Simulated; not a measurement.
# La2O3, pressure series

Consider La2O3 (space group P-3m1, No. 164; a = 3.906 Å, c = 6.040 Å).

Cell and atoms are relaxed at each pressure.

Calculations: DFT with PBEsol, PAW potentials and a 420 eV plane-wave cutoff, spin-orbit coupling left out.

Notes on the quantities. enthalpy: H = E + PV relative to the base's energy.

```tsv
change	lattice parameter a	electron mass	enthalpy
base	390.6 pm	1.3 mₑ (at K)	–
pressure −2 GPa	391.9 pm	1.4 mₑ (at K)	-0.20 eV/atom
pressure −1 GPa	391.2 pm	1.3 mₑ (at K)	-0.10 eV/atom
pressure 0.3 GPa	390.4 pm	1.3 mₑ (at K)	+0.03 eV/atom
pressure 0.7 GPa	390.2 pm	1.3 mₑ (at K)	+0.07 eV/atom
pressure 1.5 GPa	389.8 pm	1.3 mₑ (at K)	+0.15 eV/atom
pressure 3 GPa	389.0 pm	1.3 mₑ (at K)	+0.30 eV/atom
pressure 5 GPa	388.1 pm	–	+0.49 eV/atom
pressure 7.5 GPa	387.1 pm	1.2 mₑ (at K)	+0.73 eV/atom
pressure 10 GPa	(withheld)	1.2 mₑ (at K)	+0.96 eV/atom
```

Fill in the withheld entries from the trend.


- pressure 10 GPa, lattice parameter a: 386.3 pm

The levels and masses belong to the bands next to the band gap. Load acts through the strain it causes; cell and atoms are relaxed under it. Masses are band curvatures over ±0.01 Å⁻¹ around the edge. No phonon test of stability was made. Competing high-pressure phases were not computed. The base started in C2/m and relaxed to P-3m1 at this level.
